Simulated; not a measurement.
**MoS₂ (P6₃/mmc, No. 194, 6 atoms in the cell; Mo stacked directly over Mo as in 2H-NbS₂, not over S as in natural 2H-MoS₂; start mp-1018809): properties by level of theory**

| level (code) | lattice parameter a (Å) | c axis length (Å) |
|---|---|---|
| PBE | 3.185 | 15.001 |
| r²SCAN-D4 | 3.177 | ? |
| r²SCAN+rVV10 | 3.176 | 12.516 |

Problem. Some entries are withheld; supply them.

Solution. 
- r²SCAN-D4, c axis length (Å): 12.582

Caveats: the relaxation could not lower the start's symmetry, so the cell can be a saddle point above a distorted one (PBE, r²SCAN-D4, r²SCAN+rVV10). The program's density-functional and Hartree–Fock values are scalar-relativistic unless marked +SOC, with PAW data made under PBE.

The crystal itself was run without spin with PBE, r²SCAN-D4, r²SCAN+rVV10; a magnetic state was not tried in these runs.

PBE lacks long-range dispersion, so the layers hardly bind and its c axis is only loosely determined.

The computed numbers hold no vibrational or temperature effects.

A start named mp-… is a Materials Project structure, which need not be a measured phase.
